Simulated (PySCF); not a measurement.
PySCF 2.14.0, TPSSH/def2-svp, df: Ga(H)(F)2(AsH3) ([AsH3].[F][GaH][F]), 8 atoms. The geometry is a generated start, not checked to be a minimum at this level.

- task: energy
- method: tpssh
- basis: def2-svp
- two-electron scheme: density fitting
- mol.max_memory: 3000 MB
- mf.max_cycle: 100
- mf.init_guess: minao (default)
- mf.DIIS: CDIIS (default)
- mf.diis_space: 8 (default)
- mf.conv_tol: 1e-09 (default)
- mf.grids.level: 3 (default)
- basis functions: 112
- grid points: 109088

```xyz
8

Ga     0.5942     1.4589     0.2765
H      2.0398     1.7417    -0.0095
F      0.1012     1.2810     1.9416
F     -0.5915     2.0661    -0.8587
As    -0.1148    -1.1643    -0.3095
H     -0.6191    -1.7714    -1.5836
H     -1.4989    -1.0892     0.2429
H      0.0891    -2.5226     0.3004
```

One run each on 2 threads, 1 BLAS thread. Values of level_shift (Hartree) tried: 0 (default), 0.1, 0.3, 1.

**Question.** Predict the course of the Fock builds along this series.

**Answer.** Fewest Fock builds, within one of each other: 0 (default) with 12, 0.1 with 13. The count rises to 34 at 1. All converge to one solution.

```tsv
level_shift (Hartree)	Fock builds	end
0 (default)	12	same solution
0.1	13	same solution
0.3	16	same solution
1	34	same solution
```
